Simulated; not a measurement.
The work function (top / bottom face where they differ) in a series of structures.

Cell A: a slab of Ru (hcp, P6₃/mmc) cut along (0001), 34 atoms, hexagonal cell of 5.44 Å (25.7 Å²), symmetry P3m1, 18.1 Å thick under 16 Å of vacuum, in-plane vectors held at the crystal's; planes from bottom to top: Ru4 × 8 | C | O; added, foreign or displaced atoms, above the top plane: CO bound through C to 1 Ru at 1.89 Å; spin state with PBE: run without spin, k-point mesh 8×8×1.
```yaml
crystal:
  lattice:
    - [5.44387, 0.00000, 0.00000]
    - [2.72194, 4.71453, 0.00000]
    - [0.00000, 0.00000, 34.30174]
  atoms:
    - { symbol: Ru, position: [0.83313, 0.33373, 0.23658] }
    - { symbol: Ru, position: [0.33333, 0.33333, 0.23660] }
    - { symbol: Ru, position: [0.83313, 0.83313, 0.23658] }
    - { symbol: Ru, position: [0.33373, 0.83313, 0.23658] }
    - { symbol: Ru, position: [0.00000, 0.00000, 0.29682] }
    - { symbol: Ru, position: [0.49992, 0.00016, 0.29666] }
    - { symbol: Ru, position: [0.00016, 0.49992, 0.29666] }
    - { symbol: Ru, position: [0.49992, 0.49992, 0.29666] }
    - { symbol: Ru, position: [0.83335, 0.33330, 0.35949] }
    - { symbol: Ru, position: [0.33333, 0.33333, 0.35957] }
    - { symbol: Ru, position: [0.83335, 0.83335, 0.35949] }
    - { symbol: Ru, position: [0.33330, 0.83335, 0.35949] }
    - { symbol: Ru, position: [0.00000, 0.00000, 0.42214] }
    - { symbol: Ru, position: [0.49994, 0.00012, 0.42198] }
    - { symbol: Ru, position: [0.00012, 0.49994, 0.42198] }
    - { symbol: Ru, position: [0.49994, 0.49994, 0.42198] }
    - { symbol: Ru, position: [0.83374, 0.33252, 0.48450] }
    - { symbol: Ru, position: [0.33333, 0.33333, 0.48505] }
    - { symbol: Ru, position: [0.83374, 0.83374, 0.48450] }
    - { symbol: Ru, position: [0.33252, 0.83374, 0.48450] }
    - { symbol: Ru, position: [0.00000, 0.00000, 0.54749] }
    - { symbol: Ru, position: [0.50017, 0.99966, 0.54695] }
    - { symbol: Ru, position: [0.99966, 0.50017, 0.54695] }
    - { symbol: Ru, position: [0.50017, 0.50017, 0.54695] }
    - { symbol: Ru, position: [0.83258, 0.33483, 0.60978] }
    - { symbol: Ru, position: [0.33333, 0.33333, 0.60966] }
    - { symbol: Ru, position: [0.83258, 0.83258, 0.60978] }
    - { symbol: Ru, position: [0.33483, 0.83258, 0.60978] }
    - { symbol: Ru, position: [0.00000, 0.00000, 0.67424] }
    - { symbol: Ru, position: [0.49994, 0.00012, 0.66965] }
    - { symbol: Ru, position: [0.00012, 0.49994, 0.66965] }
    - { symbol: Ru, position: [0.49994, 0.49994, 0.66965] }
    - { symbol: C, position: [0.00000, 0.00000, 0.72928] }
    - { symbol: O, position: [0.00000, 0.00000, 0.76307] }
```

Cell B: a slab of Ru (hcp, P6₃/mmc) cut along (0001), 18 atoms, oblique cell of 5.44 × 2.72 Å (12.8 Å²), symmetry Pm, 18.0 Å thick under 16 Å of vacuum, in-plane vectors held at the crystal's; planes from bottom to top: Ru2 × 8 | C | O; added, foreign or displaced atoms, above the top plane: CO bound through C to 1 Ru at 1.90 Å; spin state with PBE: run without spin, k-point mesh 10×20×1.
```xyz
18
Lattice="5.4439 0.0000 0.0000 1.3610 2.3573 0.0000 0.0000 0.0000 34.3017" Properties=species:S:1:pos:R:3 pbc="T T T"
Ru     5.4556     1.5647     8.1136
Ru     2.7378     1.5623     8.1156
Ru     0.0144    -0.0083    10.1811
Ru     2.7350    -0.0075    10.1757
Ru     5.4569     1.5640    12.3282
Ru     2.7359     1.5635    12.3329
Ru     0.0158    -0.0091    14.4882
Ru     2.7363    -0.0083    14.4825
Ru     5.4630     1.5605    16.6239
Ru     2.7349     1.5640    16.6417
Ru     0.0143    -0.0083    18.7966
Ru     2.7402    -0.0105    18.7712
Ru     5.4382     1.5748    20.9316
Ru     2.7406     1.5608    20.9248
Ru    -0.0114     0.0066    23.1037
Ru     2.7077     0.0082    22.9852
C     -0.0658     0.0380    24.9987
O     -0.0981     0.0566    26.1536
```

All numbers come from an electronic-structure code, plane waves with PAW, the program's default PAW set, cutoff 420 eV, 500 eV for r2SCAN. The structures are at rest with PBE, within the held lattices; other levels are single points on them. Neutral cells; Fermi-Dirac smearing of at most 0.10 eV in the solids, energies taken to zero width. The lattices are those relaxed with PBE, so at other levels the solids can be strained, which adds to the spread. Larger cells are relaxed from a start prepared with the learned potential CHGNet, on a coarser mesh till forces fall under 0.03 eV/Å, which some starts already meet. The structures are the rest points that the relaxations reached, not proven lowest. No Hubbard U is applied. Values are for these cell sizes. The runs are scalar-relativistic, without spin-orbit coupling. A dispersion term ran beside these levels; it doesn't touch the electrons. Vacuum level less Fermi level; the slabs are metallic.

Problem. Give the work function (top / bottom face where they differ) (eV) at the level r2SCAN, cell by cell.

Solution. 
```
system       r2SCAN
------  -----------
A       5.80 / 4.98
B       6.18 / 5.00
```

With r2SCAN the top face's value of B exceeds that of A by 0.38 eV.

Problem. And at the other levels?

Solution. 
```csv
system,PBE
A,5.72 / 4.98
B,6.04 / 4.99
```

With PBE the top face's value of B exceeds that of A by 0.32 eV.
